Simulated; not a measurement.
Consider Nb2CS (space group P6_3/mmc, No. 194; a = 3.268 Å, c = 11.563 Å; a cell from a computed database, its experimental status unchecked). Axes: x lies along a and z along c of the hexagonal cell.

Method: PBEsol (PAW, scalar-relativistic without spin-orbit coupling).

The change: the cell is stretched by 1.39 % along x with no lateral relaxation, atoms relaxed at fixed cell.

Task: What happens to the largest internal atomic displacement and energy relative to the base?

Result: The largest internal atomic displacement comes out as 0.011 Å; the energy rises by 2.7 meV/atom.

Without a gap, meshes like the base's 16×16×4 leave anisotropic stresses uncertain by several tenths of a GPa, and small strain energies with them. The cells carry an imposed strain or load. Stability against distortions was not tested. The final runs are not spin-polarised.
